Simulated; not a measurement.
The reference is ZrC in the rock salt structure (space group Fm-3m, No. 225; a = 4.709 Å; relaxed with 0.1 eV smearing). Axes: x, y, z lie along the cube axes.

Computed with DFT with PBE, PAW potentials and a 420 eV plane-wave cutoff, no SOC.

One thing is altered: uniaxial strain ε_zz = −3.00 %, all other strain components held at zero; the atoms relax in the strained cell.

Predict the stress tensor and what it implies for the stiffness.

Stress of the strained cell less that of the base (GPa, compression positive):
```
    3.3     0.0     0.0
    0.0     3.3     0.0
    0.0     0.0    16.2
```

Then −Δσ_ii/ε with ε = -0.0300 gives secant stiffness values (nonlinear terms included at this strain): C33 ≈ 540 GPa, C13 ≈ 111 GPa and C23 ≈ 111 GPa.

As a check, the harmonic strain energy −½ V₀ Δσ:ε is 20 meV/atom; the computed energy rise is 19 meV/atom.

Stability against distortions was not tested. The final runs are not spin-polarised.
